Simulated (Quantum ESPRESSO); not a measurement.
Worked example: self-consistent single point of CaC2 (R3m, 3 atoms in the cell) in Quantum ESPRESSO.

Method of the run: PBEsol, GBRV 1.5 ultrasoft (PBESOL) pseudopotentials (plane waves; Quantum ESPRESSO 7.5).

```
CELL_PARAMETERS angstrom
      1.93468     1.11699     3.93410
     -1.93468     1.11699     3.93410
      0.00000    -2.23397     3.93410
ATOMIC_POSITIONS crystal
  Ca 0.00424 0.00424 0.00424
  C  0.55291 0.55291 0.55291
  C  0.44709 0.44709 0.44709
```

Reference input (self-consistent single point, DFT, PBEsol, plane waves, GBRV 1.5 ultrasoft (PBESOL) pseudopotentials): ecutwfc = 40 Ry; ecutrho = 200 Ry; occupations = smearing; smearing = fd; degauss = 0.0036749 Ry; potentials = {Ca: ca_pbesol_v1.uspp.F.UPF, C: c_pbesol_v1.2.uspp.F.UPF}; K_POINTS = automatic 7 7 7 0 0 0; conv_thr = 1e-10 Ry. This run's input differs from it in these lines:

```diff
@@ -17,3 +17,3 @@
     smearing = 'fd'
-    degauss = 0.0036749
+    degauss = 0.073499
 /
```

Log, with long lists cut:

```
     Self-consistent Calculation

     iteration #  1     ecut=    40.00 Ry     beta= 0.70

---- Real-time Memory Report at c_bands before calling an iterative solver
           100 MiB given to the printing process from OS
            33 MiB allocation reported by mallinfo(arena+hblkhd)
------------------

     total energy              =     -97.64894165 Ry
     estimated scf accuracy    <       0.48504670 Ry

     iteration #  2     ecut=    40.00 Ry     beta= 0.70

---- Real-time Memory Report at c_bands before calling an iterative solver
           124 MiB given to the printing process from OS
   [... lines left out ...]

---- Real-time Memory Report at c_bands before calling an iterative solver
           128 MiB given to the printing process from OS
            52 MiB allocation reported by mallinfo(arena+hblkhd)
------------------

     total energy              =     -97.81557909 Ry
     estimated scf accuracy    <          1.6E-09 Ry

     iteration # 11     ecut=    40.00 Ry     beta= 0.70

---- Real-time Memory Report at c_bands before calling an iterative solver
           128 MiB given to the printing process from OS
            52 MiB allocation reported by mallinfo(arena+hblkhd)
------------------
     End of self-consistent calculation

     the Fermi energy is     5.5746 ev

!    total energy              =     -97.81557909 Ry
     estimated scf accuracy    <          8.4E-12 Ry
     smearing contrib. (-TS)   =      -0.18045336 Ry
     internal energy E=F+TS    =     -97.63512573 Ry

     convergence has been achieved in  11 iterations

     Forces acting on atoms (cartesian axes, Ry/au):

     atom    1 type  1   force =     0.00000000    0.00000000   -0.00514289
     atom    2 type  2   force =     0.00000000    0.00000000    0.09135546
     atom    3 type  2   force =     0.00000000    0.00000000   -0.08621256

     Total force =     0.125717     Total SCF correction =     0.000005

          total   stress  (Ry/bohr**3)                   (kbar)     P=       20.32
  -0.00008826   0.00000000   0.00000000          -12.98        0.00        0.00
   0.00000000  -0.00008826   0.00000000            0.00      -12.98        0.00
   0.00000000  -0.00000000   0.00059084            0.00       -0.00       86.92

   JOB DONE.
```

The run converged in 11 iterations. Against the reference run the free energy goes down by 232 meV/atom, the pressure goes from -1.09 to 2.03 GPa, the largest force goes from 0.814 to 2.349 eV/Å and no gap is read off, against 2.78 eV before: the wide Fermi–Dirac smearing partly fills levels on both sides of the gap, which doesn't show that the crystal is a metal.

The starting cell comes from a database of computed structures (which also holds hypothetical and non-ambient phases and stackings), without a prior relaxation at this level. Its lattice was rescaled by up to half a per cent. One atom was moved a little off its site on purpose. The largest force exceeds 1 eV/Å only with the wide smearing, not in the reference run.
